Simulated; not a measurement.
The structure below was relaxed with plane-wave PAW DFT at the PBEsol level (unnamed code 420 eV), without spin-orbit coupling.

Space group P6₃mc (No. 186); a = b = 3.4677 Å, c = 13.0915 Å, α = β = 90.00°, γ = 120.00°

```
atom  site  symmetry       x       y       z
----  ----  --------  ------  ------  ------
Re      2a       3m.  0.0000  0.0000  0.4915
Re      2b       3m.  0.3333  0.6667  0.1469
Re      2b       3m.  0.6667  0.3333  0.3122
C       2a       3m.  0.0000  0.0000  0.1465
C       2b       3m.  0.3333  0.6667  0.3064
C       2b       3m.  0.6667  0.3333  0.4728
```

Problem. Write out a cell with all atoms.

Solution. 
```xyz
12
Lattice="3.4677 0.0000 0.0000 -1.7338 3.0031 0.0000 0.0000 0.0000 13.0915" Properties=species:S:1:pos:R:3 pbc="T T T"
Re     0.0000     0.0000    12.9803
Re     0.0000     0.0000     6.4346
Re     0.0000     2.0021     1.9234
Re     1.7338     1.0010     8.4692
Re     0.0000     2.0021    10.6333
Re     1.7338     1.0010     4.0876
C      0.0000     0.0000     1.9176
C      0.0000     0.0000     8.4633
C      0.0000     2.0021     4.0110
C      1.7338     1.0010    10.5567
C      0.0000     2.0021    12.7352
C      1.7338     1.0010     6.1894
```
This is the conventional cell.

Stability against distortions was not tested. All final runs are without spin polarisation. The cell was made from SiC by this change: Si → Re; the result is a hypothetical phase, not in the database extracts checked. ReC changed shape or symmetry markedly on relaxing and may have left the parent's structure type.
